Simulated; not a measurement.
**Worked sum: energy of one form of CaVO3 over another**

Subject: the energy of one form of CaVO3 over another. The value is E(A) − E(B), in meV per atom.

A: CaVO3 (Pnma), 20 atoms in the cell; this is a structure built by hand that this text hasn't matched to a measured one; metallic (partly filled levels) with r2SCAN; spin state with r2SCAN: parallel moments, net moment 4.0 μB a cell.
```yaml
crystal:
  lattice:
    - [0.00000, 0.00000, 5.30228]
    - [5.35484, 0.00000, 0.00000]
    - [0.00000, 7.50248, 0.00000]
  atoms:
    - { symbol: Ca, position: [0.99334, 0.46439, 0.25000] }
    - { symbol: Ca, position: [0.50666, 0.96439, 0.25000] }
    - { symbol: Ca, position: [0.00666, 0.53561, 0.75000] }
    - { symbol: Ca, position: [0.49334, 0.03561, 0.75000] }
    - { symbol: V, position: [0.00000, 0.00000, 0.00000] }
    - { symbol: V, position: [0.50000, 0.50000, 0.50000] }
    - { symbol: V, position: [0.00000, 0.00000, 0.50000] }
    - { symbol: V, position: [0.50000, 0.50000, 0.00000] }
    - { symbol: O, position: [0.06426, 0.01160, 0.25000] }
    - { symbol: O, position: [0.43574, 0.51160, 0.25000] }
    - { symbol: O, position: [0.93574, 0.98840, 0.75000] }
    - { symbol: O, position: [0.56426, 0.48840, 0.75000] }
    - { symbol: O, position: [0.21410, 0.28541, 0.53370] }
    - { symbol: O, position: [0.28590, 0.78541, 0.96630] }
    - { symbol: O, position: [0.78590, 0.71459, 0.03370] }
    - { symbol: O, position: [0.71410, 0.21459, 0.46630] }
    - { symbol: O, position: [0.78590, 0.71459, 0.46630] }
    - { symbol: O, position: [0.71410, 0.21459, 0.03370] }
    - { symbol: O, position: [0.21410, 0.28541, 0.96630] }
    - { symbol: O, position: [0.28590, 0.78541, 0.53370] }
```

B: CaVO3 (cubic perovskite, Pm-3m), 5 atoms in the cell; this is a cell whose start was taken from, or built on, an entry of a structure database, and that this text hasn't matched to a measured one; metallic (partly filled levels) with r2SCAN; spin state with r2SCAN: net moment 1.0 μB a cell.
```
CELL_PARAMETERS angstrom
      3.77991     0.00000     0.00000
      0.00000     3.77991     0.00000
      0.00000     0.00000     3.77991
ATOMIC_POSITIONS crystal
  Ca 0.00000 0.00000 0.00000
  V  0.50000 0.50000 0.50000
  O  0.50000 0.50000 0.00000
  O  0.00000 0.50000 0.50000
  O  0.50000 0.00000 0.50000
```

Method: PAW, neutral cells at 0 K with nuclei at rest, on structures from r2SCAN. The program runs with its default PAW set. Other levels take these structures. The lattices are those relaxed with r2SCAN, so at other levels the solids can be strained, which adds to the spread. Larger cells are relaxed on a coarser mesh till forces fall under 0.03 eV/Å, which some starts already meet. A dispersion term (D3(BJ), or D4 for r2SCAN) was computed beside these levels and is taken off wherever the name lacks it. The PAW files were made for PBE and serve at the other functionals too. Space groups of crystals are read within 0.01 Å. No Hubbard U is applied. Spin states are those reached from the starting moments, not proven ground states. Where moments are parallel, another order may lie lower. No phonons were computed, so the higher form may be unstable once its symmetry is let go.

Total energies of the cells in eV, at zero smearing width. They compare only within one column; the weights balance every element.

```tsv
cell	atoms	weight	r2SCAN	r2SCAN+D4
A: CaVO3 (Pnma)	20	+1	-25807.21650	-25808.82650
B: CaVO3 (cubic perovskite)	5	−4	-6451.62204	-6452.01444
```

r2SCAN: (-25807.21650) − 4 × (-6451.62204) = -0.728 eV; dividing by 20 atoms gives -36 meV/atom.

r2SCAN+D4: (-25808.82650) − 4 × (-6452.01444) = -0.769 eV; dividing by 20 atoms gives -38 meV/atom.
